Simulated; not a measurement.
# Response to strain in AgCl

Start from AgCl in the rock salt structure (space group Fm-3m, No. 225; a = 5.611 Å). Axes: x, y, z lie along the cube axes.

Strains are applied to the cell and any free atomic positions relax; under biaxial strain the out-of-plane vector relaxes too.

Level of theory: DFT with PBE, PAW potentials and a 420 eV plane-wave cutoff, scalar-relativistic without spin-orbit coupling.

Notes on the quantities. energy relative to the base: free energy F.

```csv
"biaxial strain, plane normal [111], relaxed out of plane (%)",energy relative to the base (meV/atom)
-2.5,2.7
-2.08,1.9
-1.67,1.2
-1.25,0.7
-0.83,?
-0.42,0.1
0,0.0
```

Q: Fit ΔE = Aε² + Bε³ (ε in %) to the rows shown and predict the withheld row.

A: Least squares on the printed values gives A = 0.451 and B = 0.0075 meV/atom (largest residual 0.0 meV/atom); this predicts 0.3 meV/atom, and the run gives 0.3 meV/atom, in agreement.

Whether these cells are dynamically stable was not tested.
